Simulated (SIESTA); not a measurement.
# Several settings converged on a (100) slab of TiC (cut from a parent of space group no. 225; 8 atoms in the cell)

```
TiC
1.0
    3.05259     0.00000     0.00000
   -3.05259     3.05259     0.00000
    0.00000     0.00000    20.47550
C Ti
4 4
Cartesian
  0.00000   0.00000   7.00000
 -1.52629   1.52629   9.15851
  0.00000   0.00000  11.31699
 -1.52629   1.52629  13.47550
  0.00000   0.00000   9.15851
 -1.52629   1.52629   7.00000
  0.00000   0.00000  13.47550
 -1.52629   1.52629  11.31699
```

Base method: GGA PBE, numerical atomic orbitals TZP, PseudoDojo PBE standard norm-conserving potentials (rewritten from UPF to PSML) in SIESTA.

Base settings: XC.functional = GGA; XC.authors = PBE; potentials = PseudoDojo PBE standard; PAO.BasisSize = TZP; PAO.EnergyShift = 0.005 Ry; MeshCutoff = 300 Ry; kgrid.MonkhorstPack = 7 7 1; OccupationFunction = FD; ElectronicTemperature = 0.1 eV; MaxSCFIterations = 150.

**The vacuum**

The mesh stays at the base's, so the ladder's end is converged at best in this setting alone.

Only quantities that move along the ladder and can be compared are tabulated; forces are left out, as grid noise moves with the cell.

| vacuum between outermost atoms (Å) | free energy less the last step's (meV/atom) |
|---|---|
| 3.0 | -102.08 |
| 5.0 | -1.84 |
| 7.0 | -0.01 |
| 10.0 | 0.00 |
| 14.0 | -0.01 |
| 30.0 | 0.00 |

Smallest vacuum between outermost atoms (Å) that holds the free energy within 1 meV/atom of the last step, with all finer ones: 7.0; the step before is off by 1.8 meV/atom.

**The k-point mesh**

Only quantities that move along the ladder and can be compared are tabulated.

| kgrid.MonkhorstPack | free energy less the last step's (meV/atom) | largest difference of a force vector from the last step's (eV/Å) |
|---|---|---|
| 3 3 1 | 26.71 | 0.332 |
| 5 5 1 | -2.31 | 0.037 |
| 7 7 1 | 0.88 | 0.021 |
| 8 8 1 | 0.25 | 0.018 |
| 11 11 1 | -0.04 | 0.007 |
| 39 39 1 | 0.00 | 0.000 |

Coarsest kgrid.MonkhorstPack that holds the forces within 0.01 eV/Å: not settled: the last two steps still differ by 0.007 eV/Å, over half the tolerance, so the ladder does not show it.

Coarsest kgrid.MonkhorstPack that holds the free energy within 5 meV/atom of the last step, with all finer ones: 5 5 1; the step before is off by 27 meV/atom.

**The cutoff of the real-space grid**

The mesh stays at the base's, so the ladder's end is converged at best in this setting alone.

Only quantities that move along the ladder and can be compared are tabulated.

| MeshCutoff | free energy less the last step's (meV/atom) | largest difference of a force vector from the last step's (eV/Å) |
|---|---|---|
| 150 Ry (161 Ry used) | -1.79 | 0.005 |
| 180 Ry (214 Ry used) | -0.76 | 0.009 |
| 210 Ry (264 Ry used) | -0.47 | 0.008 |
| 300 Ry (323 Ry used) | -0.17 | 0.005 |
| 360 Ry (427 Ry used) | -0.10 | 0.004 |
| 600 Ry (726 Ry used) | 0.00 | 0.000 |

Coarsest MeshCutoff that holds the free energy within 1 meV/atom of the last step, with all finer ones: 180 Ry (214 Ry used); the step before is off by 1.8 meV/atom.

On the base run: the starting cell has typed, rounded lattice constants, without a prior relaxation at this level. The slab is cut from that crystal, and its faces are unrelaxed. Its lattice was rescaled by up to half a per cent. Spin polarisation is off. Values carry the incompleteness of an atom-centred basis. In the base run, forces exceed 1 eV/Å.
